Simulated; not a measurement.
Start of a relaxation of bcc Mo (1 1 0) on Si0.75Ge0.25, ordered (0 0 1), half a monolayer of S at both interfaces (film strained to the substrate, started from cuts of the bulks and a machine-learned relaxation; slabs Ge10Si34 and Mo45S4, which can lie off the formulas), prepared with a machine-learned potential:

```xyz
93
Lattice="7.8244 0.0000 -0.0331 0.0003 7.8244 -0.0785 -2.0954 -2.2709 27.2663" Properties=species:S:1:pos:R:3 pbc="T T T"
Ge     3.8428     4.1487     4.2373
Ge    -0.0226     0.2138     4.3678
Si     3.9149     0.2401     4.2828
Si     0.0791     4.1707     4.3654
Si     3.7853     2.2076     0.6261
Si    -0.3473     5.9550    -0.0568
Si     4.8246     5.4755    -0.1931
Si     0.0094     1.7894     0.0209
Ge     6.0065     2.5747     1.4232
Ge     1.8511     6.2338     1.0370
Si     1.7267     2.0599     1.7307
Si     6.0093     6.1878     1.7544
Si     5.8598     0.4373     2.9078
Si     1.8496     4.2227     2.7713
Si     1.9453     0.1116     2.9703
Si     5.9444     4.2883     3.0724
Ge     3.9249     4.1318     9.7852
Ge     0.0317     0.1355     9.8958
Si     3.9410     0.2686     9.8580
Si     0.0150     4.0469     9.8559
Si     3.8622     2.1603     5.6607
Si    -0.0125     6.0846     5.7217
Si     3.9589     6.1279     5.6265
Si     0.0656     2.2134     5.7142
Ge     5.8765     2.1715     7.0317
Ge     1.9958     6.0742     7.0523
Si     1.9744     2.1572     7.0952
Si     5.8716     6.0820     7.0416
Si     5.8691     0.2131     8.4682
Si     1.9257     4.0962     8.4511
Si     2.0071     0.2306     8.4939
Si     5.9168     4.1329     8.4215
Si     3.7096     2.2334    11.2381
Si    -0.0228     5.9685    11.2203
Si     4.1520     6.1277    11.0838
Si     0.0678     2.1105    11.2642
Ge     5.7780     1.9009    12.4048
Ge     2.1119     6.5155    12.2326
Si     1.8667     2.3693    12.8099
Si     5.9279     5.8677    12.6352
Si     5.2879     0.0218    13.9938
Si     0.3178     3.8259    14.0346
Si     2.8814     0.5207    13.9520
Si     5.6609     3.7855    13.8845
Mo    -1.0447     3.1652    16.1205
Mo     4.1284     3.9739    15.9375
Mo    -1.1225     0.5303    16.1526
Mo     4.1556     1.4214    15.9506
Mo    -1.0748     5.8360    15.2745
Mo     1.4834     2.0635    15.5707
Mo     4.1478    -1.2309    15.9587
Mo     1.5967    -0.5361    15.9832
Mo     1.4774     4.7027    16.1310
Mo     5.4740     4.8814    18.1258
Mo     2.8491     5.6832    18.2780
Mo     5.4223     2.2580    18.3146
Mo     2.8354     3.0546    18.2237
Mo     5.4330    -0.3807    18.3007
Mo     0.2358     3.9011    18.3602
Mo     2.8237     0.4862    18.2449
Mo     0.2843     1.3121    18.2654
Mo     0.1887    -1.2958    18.2514
Mo     4.1335    -1.2535    20.6184
Mo     1.5346    -0.3958    20.6170
Mo     4.1655     3.9826    20.5345
Mo     1.5217     4.8542    20.5605
Mo     4.1511     1.3441    20.6150
Mo    -1.0736     5.7051    20.5567
Mo     1.5478     2.2008    20.5690
Mo    -1.1070     3.0825    20.6211
Mo    -1.0663     0.4760    20.6120
Mo     2.9212     0.5069    23.0213
Mo     0.2445     1.3210    22.8387
Mo     2.7959     5.7629    22.8744
Mo     0.2343    -1.2720    23.0026
Mo     2.8506     3.1608    22.7182
Mo     5.4608    -0.4319    22.9192
Mo     0.1754     3.9663    22.8919
Mo     5.4708     4.8235    22.9033
Mo     5.4031     2.1915    23.0105
Mo     1.7503     2.1807    24.9179
Mo    -0.9856     3.0341    25.2500
Mo     1.5271    -0.3808    25.3802
Mo    -1.0752     0.4248    25.1185
Mo     1.4526     4.7739    25.1525
Mo     4.3003     1.4173    25.9739
Mo    -1.1581    -2.2463    25.5861
Mo     4.1788    -1.1796    25.2304
Mo     4.1076     4.0130    25.0564
S      2.8607     5.3319    14.2582
S      0.1182    -0.0153    14.1998
S      2.5896     5.8837    26.8713
S      0.3511     1.5267    26.6937
```

Calculation: PBE (plane waves to 420 eV, PAW). No spin–orbit coupling; the runs are not spin-polarised. Its k-point mesh 4×4×1, Fermi–Dirac width 0.05 eV.

Held fixed: cell quantities a, b, gamma; free forces relaxed under 0.04 eV/Å.

### Question
What does it relax into, and how much energy is released?

### Answer
The energy falls by 3.664 eV, and the end has space group P1.

```xyz
93
Lattice="7.8245 0.0003 -0.0079 0.0003 7.8243 -0.0874 -2.0064 -2.2980 27.6292" Properties=species:S:1:pos:R:3 pbc="T T T"
Ge     3.8444     4.1740     4.2453
Ge    -0.1375     0.2050     4.4464
Si     3.8072     0.2307     4.4236
Si    -0.0010     4.1795     4.4788
Si     3.7366     2.2432     0.7403
Si    -0.1272     6.8395    -0.1879
Si     5.0512     5.4233    -0.3951
Si     0.0485     1.6444    -0.0001
Ge     6.0100     2.3545     1.6149
Ge     1.9296     6.0507     1.3103
Si     1.6825     1.9783     1.8270
Si     6.0522     6.2041     1.5962
Si     5.7220     0.3260     3.0078
Si     1.7727     4.1349     2.9108
Si     1.8465     0.0354     3.0961
Si     5.9848     4.2975     3.0333
Ge     3.8202     4.2394     9.8480
Ge    -0.0722     0.2226     9.9173
Si     3.8369     0.3901     9.9674
Si    -0.0478     4.1821     9.9808
Si     3.8213     2.2217     5.7314
Si    -0.1237     6.1191     5.8106
Si     3.8706     6.1164     5.7088
Si    -0.0332     2.2162     5.7875
Ge     5.8080     2.2426     7.1420
Ge     1.8951     6.1552     7.1121
Si     1.8983     2.2322     7.1538
Si     5.7607     6.1193     7.1518
Si     5.7462     0.2784     8.5517
Si     1.8317     4.1854     8.5083
Si     1.9331     0.3114     8.5633
Si     5.8440     4.2115     8.5539
Si     3.7143     2.3665    11.3317
Si    -0.0494     6.1446    11.3769
Si     4.0047     6.2312    11.1643
Si    -0.1076     2.1771    11.2934
Ge     5.7158     2.2164    12.6523
Ge     2.1151     6.5760    12.5916
Si     1.7611     2.2915    12.7357
Si     5.7919     6.1625    12.7271
Si     5.3063     0.3274    14.1540
Si     0.5783     3.6192    14.3879
Si     2.7253     0.6553    14.2423
Si     5.9656     4.1495    14.1260
Mo    -0.9157     2.9467    16.3750
Mo     4.3606     3.7918    16.2574
Mo    -1.0497     0.4142    16.3958
Mo     4.2014     1.2131    16.3463
Mo    -0.8748     5.5669    16.2803
Mo     1.6523     2.0777    16.3230
Mo     4.2399    -1.3991    16.4187
Mo     1.6092    -0.5014    16.3366
Mo     1.7360     4.6818    16.3424
Mo     5.5603     4.7275    18.5631
Mo     2.9896     5.6161    18.5728
Mo     5.5594     2.1262    18.6060
Mo     2.9479     3.0061    18.5628
Mo     5.6167    -0.4942    18.6304
Mo     0.3363     3.8369    18.6040
Mo     2.9967     0.3906    18.6348
Mo     0.4055     1.2357    18.5961
Mo     0.3681    -1.3709    18.6309
Mo     4.2764    -1.3259    20.9276
Mo     1.6767    -0.4712    20.9153
Mo     4.2805     3.8851    20.8570
Mo     1.6609     4.7606    20.8426
Mo     4.2855     1.2749    20.8483
Mo    -0.9343     5.6158    20.8351
Mo     1.6767     2.1360    20.8804
Mo    -0.9458     3.0149    20.8477
Mo    -0.9383     0.4008    20.8941
Mo     2.9913     0.4299    23.2235
Mo     0.3568     1.3013    23.1065
Mo     2.9629     5.6559    23.1283
Mo     0.3730    -1.2936    23.2217
Mo     3.0051     3.0532    23.0559
Mo     5.5550    -0.4390    23.1433
Mo     0.3566     3.8951    23.1157
Mo     5.6199     4.7969    23.0988
Mo     5.5937     2.1580    23.1778
Mo     1.7029     2.2477    25.3113
Mo    -0.9359     3.1110    25.4261
Mo     1.6308    -0.3602    25.4390
Mo    -1.0190     0.4505    25.4493
Mo     1.6803     4.7769    25.3536
Mo     4.2898     1.3205    25.4929
Mo    -0.9572    -2.1491    25.4354
Mo     4.2171    -1.2966    25.5305
Mo     4.3523     3.9162    25.2757
S      3.2163     5.1460    14.5175
S     -0.0314    -0.7830    14.6380
S      2.5200     6.0347    27.1785
S      0.4483     1.3855    27.0820
```
